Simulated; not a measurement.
A periodic model of amorphous Zr₂₀O₄₃Ga₂:

```yaml
crystal:
  lattice:
    - [9.57690, 0.19635, 0.23192]
    - [0.19635, 9.17660, 0.27114]
    - [0.23192, 0.27114, 9.25758]
  atoms:
    - { symbol: Zr, position: [0.10213, 0.21561, 0.44930] }
    - { symbol: Zr, position: [0.39058, 0.59812, 0.18949] }
    - { symbol: Zr, position: [0.58057, 0.40320, 0.63407] }
    - { symbol: Zr, position: [0.24750, 0.23627, 0.75118] }
    - { symbol: Zr, position: [0.25405, 0.58823, 0.58981] }
    - { symbol: Zr, position: [0.17157, 0.30489, 0.09968] }
    - { symbol: Zr, position: [0.22716, 0.90380, 0.31173] }
    - { symbol: Zr, position: [0.87833, 0.92897, 0.41521] }
    - { symbol: Zr, position: [0.78613, 0.30567, 0.26763] }
    - { symbol: Zr, position: [0.53746, 0.25226, 0.02395] }
    - { symbol: Zr, position: [0.69321, 0.99652, 0.75916] }
    - { symbol: Zr, position: [0.51076, 0.13800, 0.44745] }
    - { symbol: Zr, position: [0.52378, 0.77094, 0.49201] }
    - { symbol: Zr, position: [0.07391, 0.61772, 0.90849] }
    - { symbol: Zr, position: [0.90063, 0.53526, 0.59988] }
    - { symbol: Zr, position: [0.66069, 0.64593, 0.85916] }
    - { symbol: Zr, position: [0.09771, 0.91724, 0.70376] }
    - { symbol: Zr, position: [0.37627, 0.85187, 0.91387] }
    - { symbol: Zr, position: [0.02649, 0.60101, 0.27809] }
    - { symbol: Zr, position: [0.85841, 0.32356, 0.90463] }
    - { symbol: O, position: [0.65865, 0.95471, 0.49892] }
    - { symbol: O, position: [0.91379, 0.70997, 0.44624] }
    - { symbol: O, position: [0.10094, 0.43011, 0.56102] }
    - { symbol: O, position: [0.03060, 0.85307, 0.23455] }
    - { symbol: O, position: [0.29947, 0.81793, 0.12005] }
    - { symbol: O, position: [0.35665, 0.41745, 0.69952] }
    - { symbol: O, position: [0.73848, 0.14811, 0.90271] }
    - { symbol: O, position: [0.96022, 0.25549, 0.09409] }
    - { symbol: O, position: [0.72119, 0.38903, 0.07220] }
    - { symbol: O, position: [0.22554, 0.64862, 0.35465] }
    - { symbol: O, position: [0.54413, 0.82840, 0.75239] }
    - { symbol: O, position: [0.86759, 0.55107, 0.83739] }
    - { symbol: O, position: [0.93024, 0.63727, 0.09078] }
    - { symbol: O, position: [0.54622, 0.72671, 0.27281] }
    - { symbol: O, position: [0.30911, 0.19326, 0.51801] }
    - { symbol: O, position: [0.31713, 0.81169, 0.54063] }
    - { symbol: O, position: [0.80545, 0.34855, 0.66843] }
    - { symbol: O, position: [0.90458, 0.15297, 0.38223] }
    - { symbol: O, position: [0.42182, 0.38456, 0.16444] }
    - { symbol: O, position: [0.86487, 0.46757, 0.37218] }
    - { symbol: O, position: [0.26214, 0.69982, 0.81131] }
    - { symbol: O, position: [0.08850, 0.96676, 0.47845] }
    - { symbol: O, position: [0.58991, 0.41985, 0.85464] }
    - { symbol: O, position: [0.27185, 0.00726, 0.79000] }
    - { symbol: O, position: [0.46052, 0.56202, 0.49872] }
    - { symbol: O, position: [0.49271, 0.66023, 0.99736] }
    - { symbol: O, position: [0.11351, 0.38435, 0.29437] }
    - { symbol: O, position: [0.06741, 0.15350, 0.68133] }
    - { symbol: O, position: [0.62093, 0.32291, 0.42829] }
    - { symbol: O, position: [0.05589, 0.68029, 0.67612] }
    - { symbol: O, position: [0.77374, 0.91485, 0.21440] }
    - { symbol: O, position: [0.55071, 0.16629, 0.66939] }
    - { symbol: O, position: [0.67907, 0.61715, 0.63077] }
    - { symbol: O, position: [0.09412, 0.37733, 0.87758] }
    - { symbol: O, position: [0.19982, 0.12238, 0.25032] }
    - { symbol: O, position: [0.33206, 0.23323, 0.95538] }
    - { symbol: O, position: [0.51167, 0.00398, 0.00416] }
    - { symbol: O, position: [0.03343, 0.85353, 0.91389] }
    - { symbol: O, position: [0.61219, 0.15639, 0.22261] }
    - { symbol: O, position: [0.44056, 0.96518, 0.33864] }
    - { symbol: O, position: [0.19350, 0.54461, 0.08174] }
    - { symbol: O, position: [0.75001, 0.82882, 0.92495] }
    - { symbol: O, position: [0.87538, 0.94565, 0.65729] }
    - { symbol: Ga, position: [0.89402, 0.84605, 0.06663] }
    - { symbol: Ga, position: [0.58240, 0.93253, 0.18219] }
```

Methods: PBE, scalar-relativistic without spin-orbit coupling; r2SCAN, scalar-relativistic without spin-orbit coupling; HSE06, scalar-relativistic without spin-orbit coupling. Neutral PBE cell, which sets geometry, pressure and energy: sampling: a 2×2×2 Γ-centred mesh; Fermi-Dirac width 0.02 eV; no spin polarisation. Exact exchange is cut at the faces of this 9 Å cell, which leaves hybrid gaps a finite-size error.

Preparation: random packing, a CHGNet melt and quench, and a DFT relaxation. O atoms were pushed apart during the dynamics, to hinder bonds among them. The hot cell started wider than the set density and was brought back towards it in steps. It is the lowest in DFT energy of 2 quenches. It is a model cell: composition and starting density were chosen by hand, and all elements were melted together. No dispersion term was used. The simulated quench is rapid and tends to freeze in more defects than a deposited or slowly cooled glass has. Values belong to this one cell and scatter from quench to quench. Volume and shape were free in the relaxation.

Task: Give the pressure, the energy against reference phases and the spacing of the highest filled and lowest empty levels.

Result: 
```json
{
  "Pressure on a 2×2×2 Γ-centred mesh": "0.02 GPa",
  "Largest force and stress component on that mesh (the relaxation ran on the zone centre alone)": "0.12 eV/Å and 0.1 GPa",
  "Energy relative to monoclinic ZrO2 + beta Ga2O3 (lowest mix at this level among the phases computed, not always the ambient ones)": "0.143 eV/atom",
  "Level gap on a 2×2×2 Γ-centred mesh (PBE)": "3.60 eV",
  "Level gap at the zone centre (PBE)": "3.73 eV",
  "Level gap at the zone centre (r2SCAN)": "4.20 eV",
  "Level gap at the zone centre (HSE06)": "5.31 eV",
  "Distance between the nearest levels spread over more than a fifth of the atoms or a third of the atoms of their main element (six at least) (PBE, zone centre)": "3.88 eV"
}
```

Task: At PBE and the zone centre, how localised are the states just below and above the Fermi level (participation number: the atoms over which a state spreads)?

Result: The highest filled state is spread over 11.3 atoms' worth, largest on O40, with weights by element (charge in smoothed Voronoi cells) O 0.95, Zr 0.05, Ga 0.00. The lowest empty state is spread over 24.3 atoms' worth, largest on Zr16, with weights by element (charge in smoothed Voronoi cells) Zr 0.66, O 0.33, Ga 0.01.

At PBE the highest filled level is only partly localised, as in a band tail.

Bonds are counted up to Zr-Zr 3.41 Å, Zr-O 2.86 Å, Zr-Ga 3.05 Å, O-O 1.58 Å, O-Ga 2.26 Å, Ga-Ga 2.68 Å. Two cations that share two anions don't count as bonded, nor two that share one unless they lie closer than Zr-Zr 3.32 Å, Zr-Ga 2.96 Å, Ga-Ga 2.61 Å.

Added carriers, by the program with PBE, scalar-relativistic without spin-orbit coupling on the zone centre alone. Charged cells keep the cell fixed and stand in a uniform background, with no image correction, at a width of 0.01 eV; where the count is odd the moment is locked at 1 μB, unless the neutral cell bore moments. Each starts from the undistorted neutral geometry alone. PBE's self-interaction favours spread-out carriers, so it can miss traps that a hybrid finds.

Task: What happens at PBE when the cell takes an extra electron and the atoms relax?

Result: Relaxation lowers the charged cell by 0.30 eV. The largest moves are O45 0.43 Å, Zr2 0.21 Å, O34 0.12 Å, Zr13 0.10 Å. The level that holds the added charge spreads over 8.5 atoms' worth, most on Zr13 (weight 0.26): a partly localised carrier. Bonds formed: Zr2-O45. Made neutral again at that geometry, the cell lies +0.66 eV from the neutral start.

Task: What happens at PBE when the cell takes a hole and the atoms relax?

Result: Relaxation lowers the charged cell by 0.12 eV. The largest moves are O47 0.11 Å, Zr17 0.09 Å, O50 0.07 Å, O28 0.06 Å. The level that was emptied spreads over 8.6 atoms' worth, most on O40 (weight 0.20): a partly localised carrier. No bond crosses its cut-off with a change of over 0.15 Å (metal-metal contacts aside). Made neutral again at that geometry, the cell lies +0.25 eV from the neutral start.
